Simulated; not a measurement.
The parent structure is HfO$_{2}$ in the fluorite structure (space group Fm-3m, No. 225).

```xyz
3
Lattice="0.0000 2.5488 2.5488 2.5488 0.0000 2.5488 2.5488 2.5488 0.0000" Properties=species:S:1:pos:R:3 pbc="T T T"
Hf     0.0000     0.0000     0.0000
O      1.2744     1.2744     1.2744
O      3.8232     3.8232     3.8232
```

Cartesian axes are those of the cell as printed.

The values are results of PBE (PAW, scalar-relativistic without spin-orbit coupling), not measurements.

Perturbation: tensor shear ε_xy = +1.14 % (engineering shear γ = 0.0228), atoms relaxed at fixed cell.

**Question.** Predict the stress tensor and what it implies for the stiffness.

**Answer.** Stress of the strained cell less that of the base (GPa, compression positive):
```
   0.08   -1.48    0.00
  -1.48    0.08    0.00
   0.00    0.00    0.06
```

Then −Δσ/γ with γ = 2ε = 0.0228 gives relaxed-ion elastic constants: C66 ≈ 65 GPa.

Stability against distortions was not tested. This is not the structure that HfO2 has at room temperature and ambient pressure.
